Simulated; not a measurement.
NbN under a change: uniaxial strain ε_yy = +1.13 %

Take NbN in the rock salt structure (space group Fm-3m, No. 225; a = 4.422 Å; relaxed with 0.1 eV smearing) as the base. Axes: x, y, z lie along the cube axes.

One thing is altered: uniaxial strain ε_yy = +1.13 %, all other strain components held at zero, atoms relaxed at fixed cell.

Level of theory: DFT with PBE, PAW potentials and a 420 eV plane-wave cutoff, no spin-orbit coupling. Γ-centred 22×22×22 mesh, Fermi–Dirac width 0.1 eV.

| quantity | base | changed | shift |
|---|---|---|---|
| volume per atom | 10.81 Å³ | 10.93 Å³ | +0.12 Å³ |
| space group | Fm-3m (No. 225) | I4/mmm (No. 139) | – |
| energy relative to the base (free energy F) | 0 meV/atom | +2.6 meV/atom | +2.6 meV/atom |
| band gap | zero | zero | – |
| stress (xx, yy, zz, yz, xz, xy; compression positive) | – | (-1.5, -6.8, -1.5, 0.0, 0.0, 0.0) GPa | – |

Final structure:

```
CELL_PARAMETERS angstrom
      0.00000     2.23602     2.21103
      2.21103     0.00000     2.21103
      2.21103     2.23602     0.00000
ATOMIC_POSITIONS crystal
  N  0.00000 0.00000 0.00000
  Nb 0.50000 0.50000 0.50000
```

Relaxations can't break the symmetry they start with, and stability was not tested.
